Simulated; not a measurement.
A structure of Ga2O3 (corundum start, 20-atom cell) (held in this type by symmetry, stable or not) off equilibrium:

```xyz
20
Lattice="2.4987 -4.3279 0.0000 2.4987 1.4426 4.4836 -4.9974 -2.8853 4.4836" Properties=species:S:1:pos:R:3 pbc="T T T"
Ga     0.0000     0.0000     1.9894
Ga     0.0000    -2.8853     6.4729
Ga    -2.4987    -1.4426     6.9778
Ga     0.0000    -2.8853     2.4942
Ga     0.0000     0.0000     4.7360
Ga    -2.4987    -4.3279     4.7360
Ga    -2.4987    -1.4426     4.2311
Ga     2.4987    -1.4426     4.2311
O      0.9688    -4.3279     3.3627
O     -1.5299    -2.8853     7.8462
O     -0.9688    -1.4426     5.6044
O      1.5299    -2.8853     1.1209
O     -1.7337    -5.6528     3.3627
O      0.7650    -1.3249     3.3627
O     -0.7650    -1.5603     1.1209
O     -0.7649    -4.4456     5.6044
O     -1.7337    -3.0029     3.3627
O      3.2637    -3.0029     3.3627
O      1.7338    -2.7676     5.6044
O     -3.2636    -2.7676     5.6044
```

Computed with r2SCAN (plane waves to 500 eV, PAW). Spin–orbit coupling is left out. Its k-point mesh 5×4×3, Fermi–Dirac width 0.01 eV.

### Question
What forces act on the atoms (eV/Å, in the order given), and what is the pressure?

### Answer
```json
[
 {"atom": "Ga1", "Fx": "0.000", "Fy": "0.000", "Fz": "-0.554"},
 {"atom": "Ga2", "Fx": "0.000", "Fy": "0.000", "Fz": "-0.554"},
 {"atom": "Ga3", "Fx": "0.000", "Fy": "0.000", "Fz": "0.554"},
 {"atom": "Ga4", "Fx": "0.000", "Fy": "0.000", "Fz": "0.554"},
 {"atom": "Ga5", "Fx": "0.000", "Fy": "0.000", "Fz": "0.554"},
 {"atom": "Ga6", "Fx": "0.000", "Fy": "0.000", "Fz": "0.554"},
 {"atom": "Ga7", "Fx": "0.000", "Fy": "0.000", "Fz": "-0.554"},
 {"atom": "Ga8", "Fx": "0.000", "Fy": "0.000", "Fz": "-0.554"},
 {"atom": "O9", "Fx": "0.107", "Fy": "0.000", "Fz": "0.000"},
 {"atom": "O10", "Fx": "0.107", "Fy": "0.000", "Fz": "0.000"},
 {"atom": "O11", "Fx": "-0.107", "Fy": "0.000", "Fz": "0.000"},
 {"atom": "O12", "Fx": "-0.107", "Fy": "0.000", "Fz": "0.000"},
 {"atom": "O13", "Fx": "-0.053", "Fy": "0.092", "Fz": "0.000"},
 {"atom": "O14", "Fx": "-0.053", "Fy": "0.092", "Fz": "0.000"},
 {"atom": "O15", "Fx": "0.053", "Fy": "-0.092", "Fz": "0.000"},
 {"atom": "O16", "Fx": "0.053", "Fy": "-0.092", "Fz": "0.000"},
 {"atom": "O17", "Fx": "-0.053", "Fy": "-0.093", "Fz": "0.000"},
 {"atom": "O18", "Fx": "-0.053", "Fy": "-0.093", "Fz": "0.000"},
 {"atom": "O19", "Fx": "0.053", "Fy": "0.093", "Fz": "0.000"},
 {"atom": "O20", "Fx": "0.053", "Fy": "0.093", "Fz": "0.000"}
]
```

Pressure: -1.30 GPa.
